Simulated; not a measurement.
Consider SnO in the litharge type structure (space group P4/nmm, No. 129; layered, stacked along the Cartesian z axis).

```
SnO
1.0
    3.79274     0.00000     0.00000
    0.00000     3.79274     0.00000
    0.00000     0.00000     4.76440
Sn O
2 2
Cartesian
  1.89637   0.00000   1.14642
  0.00000   1.89637   3.61798
  0.00000   0.00000   0.00000
  1.89637   1.89637   0.00000
```

Cartesian axes are those of the cell as printed.

All numbers come from Kohn–Sham DFT with the r2SCAN+rVV10 functional, run with PAW and 500 eV plane waves, no spin-orbit coupling, earlier PAW set.

Base values:

The gap character is absent, the shortest interatomic distance comes out as 2.216 Å and the band gap is zero.

It is then changed as follows: tensile biaxial strain of 1.80 % in the plane normal to [001], as in epitaxy on a mismatched substrate; the out-of-plane cell vector and the atoms relax.

Task: How does this affect the gap character?

Result: The gap character changes from absent to indirect, M–Γ (87 % along) → M.

Task: How does this affect the shortest interatomic distance?

Result: The shortest interatomic distance grows by 0.017 Å to 2.233 Å.

Task: What happens to the band gap?

Result: The band gap goes from zero to 0.32 eV.

Whether these cells are dynamically stable was not tested. The final runs are not spin-polarised. The zero or small gap of SnO can change with the level of theory.
